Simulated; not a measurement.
The reference is TiSe$_{2}$ in the CdI2 type structure (space group P-3m1, No. 164; layered, stacked along the Cartesian z axis; relaxed with 0.1 eV smearing).

```yaml
crystal:
  lattice:
    - [3.54157, 0.00000, 0.00000]
    - [-1.77079, 3.06709, 0.00000]
    - [0.00000, 0.00000, 6.07117]
  atoms:
    - { symbol: Ti, position: [0.00000, 0.00000, 0.00000] }
    - { symbol: Se, position: [0.33333, 0.66667, 0.25082] }
    - { symbol: Se, position: [0.66667, 0.33333, 0.74918] }
```

Calculations: r2SCAN+rVV10 (PAW; 500 eV plane waves; without spin-orbit coupling).

Before the change:

| Item | Result |
|---|---|
| Pressure | 0.0 GPa |
| Band gap | zero |

Modification: every lattice vector is stretched by 1.00 %; the atoms relax in the strained cell.

Problem. How does this affect the energy relative to the base?

Solution. The energy rises by 2.6 meV/atom.

Problem. Predict the new pressure.

Solution. The pressure (mean of the normal stresses, compression positive) goes from zero to -1.2 GPa.

Problem. What happens to the largest internal atomic displacement?

Solution. The largest internal atomic displacement comes out as 0.026 Å.

Problem. Estimate the effect on the band gap.

Solution. The band gap stays zero.

Whether these cells are dynamically stable was not tested. All final runs are without spin polarisation. The zero or small gap of TiSe2 can change with the level of theory.
